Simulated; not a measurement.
Amorphous cells of 8 compositions: the gap between the highest filled and lowest empty level at the zone centre, by PBE and by a single point of HSE06 on the same geometry (PBE, scalar-relativistic without spin-orbit coupling (plane waves to 420 eV, PAW); exact exchange cut at the cells' faces). The networks come from melt-quench runs on the CHGNet potential at compositions and starting densities chosen by hand, with anions pushed apart in the CHGNet dynamics, and DFT then relaxed them. The cells are small and were quenched far faster than real films, so single cells scatter. Defect or tail levels can set these gaps. The rows are the first to finish with both values and no moments.

```csv
cell,PBE gap x (eV),HSE06 gap y (eV)
"A (In6Ga6Zn14O32, 5.61 g/cm3)",0.66,2.19
"B (In9Ga9Zn9O36, 5.90 g/cm3)",0.66,2.23
"C (In12Ga6Zn6O33, 5.43 g/cm3)",0.69,2.19
"D (In10Ga10Zn5O35, 5.98 g/cm3)",0.80,2.37
"E (In6Ga12Zn6O33, 5.63 g/cm3)",0.87,2.34
"F (Ga28O42, 4.82 g/cm3)",1.50,withheld
"G (Al32O48, 2.95 g/cm3)",3.41,5.09
"H (Hf27O54, 8.31 g/cm3)",3.66,5.17
```

Question: Fit a straight line through the 7 full rows and predict the withheld value for F (Ga28O42, 4.82 g/cm3).

Answer: Means: x = 1.536, y = 3.083. Slope = Σ(Δx Δy) / Σ(Δx²) = 11.5 / 11.26 = 1.02; the r.m.s. residual is 0.058. Prediction: 3.083 + 1.02 × (1.50 − 1.536) = 3.05. The run gave 3.09, 0.04 above the line.
